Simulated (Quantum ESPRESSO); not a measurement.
Checking a run of Quantum ESPRESSO on In2Ge2O7 (C2/m, 11 atoms in the cell). The aim is a self-consistent single point with DFT, PBEsol, plane waves, PseudoDojo standard norm-conserving (PBESOL) pseudopotentials.

Input:

```fortran
&CONTROL
 calculation = 'scf'
 prefix = 'pwscf'
 outdir = './tmp/'
 pseudo_dir = './'
 verbosity = 'high'
 tprnfor = .true.
 tstress = .true.
/
&SYSTEM
 ibrav = 0
 nat = 11
 ntyp = 3
 ecutwfc = 85
 occupations = 'fixed'
 nbnd = 50
/
&ELECTRONS
 conv_thr = 1.0d-10
 mixing_beta = 0.7
/
ATOMIC_SPECIES
In   114.8180  In.upf
Ge    72.6300  Ge.upf
O     15.9990  O.upf
CELL_PARAMETERS {angstrom}
   3.3400000000    -4.4000000000     0.0000000000
   3.3400000000     4.4000000000     0.0000000000
  -1.0600000000     0.0000000000     4.8200000000
ATOMIC_POSITIONS {crystal}
In    0.3070200000    0.6929800000    0.0000000000
In    0.6929800000    0.3070200000    0.0000000000
Ge    0.7659000000    0.7659000000    0.5928400000
Ge    0.2341000000    0.2341000000    0.4071600000
O     0.4053600000    0.0742400000    0.2116700000
O     0.5946400000    0.9257600000    0.7883300000
O     0.9257600000    0.5946400000    0.7883300000
O     0.0742400000    0.4053600000    0.2116700000
O     0.0000000000    0.0000000000    0.5000000000
O     0.4097300000    0.4097300000    0.7265300000
O     0.5902700000    0.5902700000    0.2734700000
K_POINTS {automatic}
3 3 3  0 0 0
```

The program printed (abridged):

```
     Message from routine setup:
     using ibrav=0 with symmetry is DISCOURAGED, use correct ibrav instead
     G-vector sticks info
     --------------------
     sticks:   dense  smooth     PW     G-vecs:    dense   smooth      PW
   [... lines left out ...]
        10        O      tau(  10) = (  0.4097300  0.4097300  0.7265300  )
        11        O      tau(  11) = (  0.5902700  0.5902700  0.2734700  )

     number of k points=    10
                       cart. coord. in units 2pi/alat
        k(    1) = (   0.0000000   0.0000000   0.0000000), wk =   0.0740741
        k(    2) = (   0.0000000   0.0000000   0.3820258), wk =   0.1481481
        k(    3) = (   0.2756533   0.2092459   0.0606209), wk =   0.2962963
        k(    4) = (   0.2756533   0.2092459   0.4426466), wk =   0.2962963
        k(    5) = (   0.2756533   0.2092459  -0.3214049), wk =   0.2962963
        k(    6) = (   0.5513067   0.0000000   0.1212417), wk =   0.1481481
        k(    7) = (   0.5513067   0.0000000   0.5032675), wk =   0.1481481
        k(    8) = (   0.5513067   0.0000000  -0.2607841), wk =   0.1481481
        k(    9) = (  -0.0000000  -0.4184919  -0.0000000), wk =   0.1481481
        k(   10) = (  -0.0000000  -0.4184919   0.3820258), wk =   0.2962963

     Dense  grid:   101265 G-vectors     FFT dimensions: (  64,  64,  60)

     Initial potential from superposition of free atoms

     starting charge      95.9914, renormalised to      96.0000
     Self-consistent Calculation

     iteration #  1     ecut=    85.00 Ry     beta= 0.70

---- Real-time Memory Report at c_bands before calling an iterative solver
           231 MiB given to the printing process from OS
           190 MiB allocation reported by mallinfo(arena+hblkhd)
------------------

     total energy              =    -851.74979253 Ry
     estimated scf accuracy    <       2.69823979 Ry

     iteration #  2     ecut=    85.00 Ry     beta= 0.70

---- Real-time Memory Report at c_bands before calling an iterative solver
   [... lines left out ...]

---- Real-time Memory Report at c_bands before calling an iterative solver
           289 MiB given to the printing process from OS
           265 MiB allocation reported by mallinfo(arena+hblkhd)
------------------

     total energy              =    -852.99059027 Ry
     estimated scf accuracy    <          1.2E-10 Ry

     iteration # 14     ecut=    85.00 Ry     beta= 0.70

---- Real-time Memory Report at c_bands before calling an iterative solver
           289 MiB given to the printing process from OS
           265 MiB allocation reported by mallinfo(arena+hblkhd)
------------------
     End of self-consistent calculation

     highest occupied, lowest unoccupied level (ev):     6.9108    9.0216

!    total energy              =    -852.99059027 Ry
     estimated scf accuracy    <          1.5E-11 Ry

     convergence has been achieved in  14 iterations

     Forces acting on atoms (cartesian axes, Ry/au):

     atom    1 type  1   force =     0.00000000    0.00124105    0.00000000
     atom    2 type  1   force =     0.00000000   -0.00124105    0.00000000
     atom    3 type  2   force =    -0.00425671    0.00000000    0.00260564
     atom    4 type  2   force =     0.00425671    0.00000000   -0.00260564
     atom    5 type  3   force =     0.00273288   -0.00859331   -0.00385250
   [... lines left out ...]

     Total force =     0.024898     Total SCF correction =     0.000008

          total   stress  (Ry/bohr**3)                   (kbar)     P=       22.25
   0.00012990   0.00000000   0.00001474           19.11        0.00        2.17
   0.00000000   0.00017265   0.00000000            0.00       25.40        0.00
   0.00001474   0.00000000   0.00015124            2.17        0.00       22.25

   JOB DONE.
```

### Question
Is this run sound? If not, what is wrong?

### Answer
The run is not sound. The fault is the precision of the cell: its vectors are typed to only 2 decimals in Å, while the positions carry 5. Here the rounding keeps the C2/m symmetry and the 10 k-points, but it makes the cell slightly too large, which shifts the pressure, the forces and the gap. To fix it, type the lattice vectors with all their decimals. The run converged in 14 iterations without an error; against the sound input the free energy stays essentially unchanged (within 1 meV/atom), the pressure goes from 2.62 to 2.23 GPa, the largest force goes from 0.268 to 0.252 eV/Å and the gap on the mesh goes from 2.130 to 2.111 eV.

An input that runs soundly differs in these lines (not the only fix; some lines may just follow from the change or write a value another way):
```diff
-   3.3400000000    -4.4000000000     0.0000000000
-   3.3400000000     4.4000000000     0.0000000000
-  -1.0600000000     0.0000000000     4.8200000000
+   3.3360710000    -4.3987900000     0.0000000000
+   3.3360710000     4.3987900000     0.0000000000
+  -1.0599790000     0.0000000000     4.8167730000
```

With that input, the run converged in 14 iterations: free energy E − TS -11605.5238 eV; top of the valence band (on the code's own zero) 6.94 eV; gap on the k-point mesh 2.13 eV; pressure 2.62 GPa; largest force (vector length) 0.268 eV/Å (DFT, PBEsol, plane waves, PseudoDojo standard norm-conserving (PBESOL) pseudopotentials).

On the sound input: the starting cell comes from a database of computed structures (which also holds hypothetical and non-ambient phases and stackings), without a prior relaxation at this level. Its lattice was rescaled by a random factor within 2.5 % of one.
